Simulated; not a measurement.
# zinc-blende InP: the defect P interstitial

The numbers are results of PBE, PAW (plane waves to 420 eV), not measurements. A supercell of 64 sites (2×2×2 repeats of a cell of 8 atoms) was used; the energies come from a 2×2×2 shifted sampling of its zone. Site at the start: void with 4In nearest. A cell of this size leaves errors of a few tenths of an eV. Levels are measured in PBE's own, too narrow, gap. Spin–orbit coupling is left out, which matters for these heavy elements. Each state is the lowest found from its start.

Formation energies E_f are those of the neutral cell. Chemical conditions: In-rich (Δμ(P) = -0.49 eV; only phases computed here count, gases as isolated molecules at 0 K); P-rich (Δμ(P) = 0.00 eV; only phases computed here count, gases as isolated molecules at 0 K). Reference phases: P: black phosphorus.

The name describes the start; the neighbours show where the atoms ended.

| charge | moment (μB) | largest move off a lattice site (Å) | neighbours of the last P atom of the defect at the end (Å) | E_f, In-rich (eV) | E_f, P-rich (eV) | above the lowest spin state (eV) |
|---|---|---|---|---|---|---|
| +2 | 1.0 | 1.21 | P 2.04, In 2.67, In 2.90, In 2.90, P 3.40, P 3.45, P 3.45 | – | – | 0.00 |
| +1 | not spin-polarised | 1.02 | P 2.25, P 2.25, In 2.46, In 3.13, In 3.13, P 3.46, In 3.48 | – | – | 0.00 |
| 0 | 3.0 | 0.10 | In 2.67, In 2.67, In 2.67, In 2.67 | 4.89 | 4.40 | – |
| −1 | not spin-polarised | 1.24 | P 2.20, In 2.48, In 2.51, In 3.07, P 3.31, P 3.44, P 3.45 | – | – | 0.00 |
| −1 | 0.0 | 1.23 | P 2.19, In 2.48, In 2.50, In 3.08, P 3.31, P 3.44, P 3.44 | – | – | 0.00 |
| −2† | quenched | 1.24 | P 2.20, In 2.48, In 2.51, In 3.08, P 3.31, P 3.44, P 3.45 | – | – | 0.00 |

† Not settled in this cell, so no level is given: charge −2: a level filled in part.

Starting moments that weren't kept: charge 0 began with 1 μB and ended with 3.0; charge −1 began with 2 μB and ended with 0.0; charge −2 began with 1 μB and ended with 0.0.

Not the lowest form: the same atoms on another site or from another start ended lower, by 1.58 eV at charge 0. The neutral atom here stayed in its symmetric void in a high-spin state (3 μB). No low-spin state was reached from this start to compare, so this is not shown to be the ground state of the neutral interstitial.
